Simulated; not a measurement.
Base system: HgTe in the zinc blende structure (space group F-43m, No. 216; a = 6.510 Å). Axes: x, y, z lie along the cube axes.

Calculations: PBEsol (PAW, spin-orbit coupling left out).

Strains are applied to the cell and any free atomic positions relax.

One change was made to it. Results:

```csv
quantity,base,after
energy relative to the base (free energy F),0 meV/atom,+1.8 meV/atom
"valley order (the lowest conduction-band minima on the path, energy above the VBM, named in the base's zone)",–,Γ 0.01 eV; L along [1-1-1] 0.48 eV; L along [111] 0.71 eV
"pressure (mean of the normal stresses, compression positive)",0.0 GPa,0.0 GPa
```

Question: What was done to the base?
A) tensor shear ε_xy = +1.43 %
B) tensor shear ε_xy = +0.57 %
C) tensor shear ε_xy = +2.00 %

Answer: A, tensor shear ε_xy = +1.43 %. For comparison, the valley order in the other runs: tensor shear ε_xy = +0.57 % gives Γ 0.01 eV; L along [1-11] 0.59 eV; L along [11-1] 0.68 eV; tensor shear ε_xy = +2.00 % gives Γ 0.01 eV; L along [1-1-1] 0.41 eV; L along [111] 0.73 eV.

Spin-orbit coupling, missing from the scalar runs, can matter with Hg and Te. Stability against distortions was not tested. All final runs are without spin polarisation.
